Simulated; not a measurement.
A geometry from early in the relaxation of Cu on the 1x1 (110) surface of 3C silicon carbide (cut with top plane C + Si), one in a 2x2 cell, started at the site 'hollow Si'.

Host crystal: 3C silicon carbide, with a band gap (PBE, scalar-relativistic without spin-orbit coupling).

```xyz
49
Lattice="6.1943 0.0000 0.0000 0.0000 8.7600 0.0000 0.0000 0.0000 27.0000" Properties=species:S:1:pos:R:3 pbc="T T T"
C      0.0000     3.2273     9.6400
C      0.0000     7.6073     9.6400
C      3.0971     3.2273     9.6400
C      3.0971     7.6073     9.6400
Si     1.5486     2.3762     9.8826
Si     1.5486     6.7562     9.8826
Si     4.6457     2.3762     9.8826
Si     4.6457     6.7562     9.8826
C      1.5486     1.0384    11.1621
C      1.5486     5.4184    11.1621
C      4.6457     1.0384    11.1621
C      4.6457     5.4184    11.1621
Si     0.0000    -0.0299    11.1216
Si     0.0000     4.3501    11.1216
Si     3.0971    -0.0299    11.1216
Si     3.0971     4.3501    11.1216
C      0.0000     3.2647    12.7216
C      0.0000     7.6447    12.7216
C      3.0971     3.2647    12.7216
C      3.0971     7.6447    12.7216
Si     1.5486     2.1693    12.7410
Si     1.5486     6.5493    12.7410
Si     4.6457     2.1693    12.7410
Si     4.6457     6.5493    12.7410
C      1.5469     1.0706    14.2955
C      1.5507     5.4519    14.2809
C      4.6473     1.0706    14.2955
C      4.6435     5.4519    14.2809
Si     0.0000    -0.0239    14.2480
Si     0.0000     4.3591    14.2569
Si     3.0971    -0.0238    14.2598
Si     3.0971     4.3581    14.2556
C      0.0000     3.2301    15.8514
C      0.0000     7.5942    15.8023
C      3.0971     3.2329    15.8523
C      3.0971     7.6226    15.8401
Si     1.5513     2.1599    15.8820
Si     1.5540     6.5331    15.8708
Si     4.6430     2.1599    15.8820
Si     4.6402     6.5331    15.8708
C      1.5258     1.0276    17.4220
C      1.5470     5.4310    17.3746
C      4.6684     1.0276    17.4220
C      4.6472     5.4310    17.3746
Si     0.0000     0.0989    17.1064
Si     0.0000     4.5834    17.1165
Si     3.0971     0.1845    17.1431
Si     3.0971     4.5891    17.1128
Cu     0.0000     1.1611    19.0923
```

Set-up: 49 atoms, 7.7 Å thick at the start under the adsorbate (thin: gaps and levels are the slab's own); mesh 3x3x1; 0.01 eV smearing; dipole correction on; one frame; held to the start's symmetry, so lower structures may exist; spin-polarised, no spin-orbit, no U, no dispersion correction.

Question: Which of the free atoms feel forces over three tenths of the largest in PBE, and what are they? Held atoms (counted from 1): 1, 2, 3, 4, 5, 6, 7, 8, 9, 10, 11, 12, 13, 14, 15, 16, 17, 18, 19, 20, 21, 22, 23, 24.

Answer: 

```csv
atom,Fx (eV/Å),Fy,Fz
Cu49,0.00,0.45,-0.85
Si45,0.00,-0.46,-0.40
C41,-0.07,-0.02,0.45
C43,0.07,-0.02,0.45
```
